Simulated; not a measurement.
For MgTe (model structure, from the litharge type, P4/nmm, No. 129), PBE (plane waves, PAW) gives:

lattice parameter a: 5.673 Å
lattice parameter c: 6.365 Å
cohesive energy: 2.42 eV/atom
band gap: 0.29 eV

### Question
What does PBE-D3(BJ) (PAW) give for the same quantities?

### Answer

- lattice constant a: 5.535 Å (falls by 2.4 %)
- lattice parameter c: 4.209 Å (shrinks by 34 %)
- cohesive energy: 2.67 eV/atom (goes up by 0.25 eV/atom)
- band gap: 0.00 eV (drops by 0.29 eV)

Changes are worked out from the printed values.

Unless a cell is named, each level is at its own relaxed cell (PBE 51.21, PBE-D3(BJ) 32.24 Å³/atom).

Levels without +SOC leave out spin–orbit coupling, which shifts energies and cells of such heavy elements.

Spin–orbit coupling is included only where a level's name says +SOC; with heavier elements it mostly lowers gaps and can invert bands. A gap of zero means that the bands touch or overlap. Density-functional gaps are differences of (generalised) Kohn–Sham levels.

The program's density-functional and Hartree–Fock values are scalar-relativistic unless marked +SOC, with PAW data made under PBE.

A model structure was made by putting elements into a prototype or built by hand; it is no filed structure, need not be a known phase, and can be a saddle point held by its symmetry.
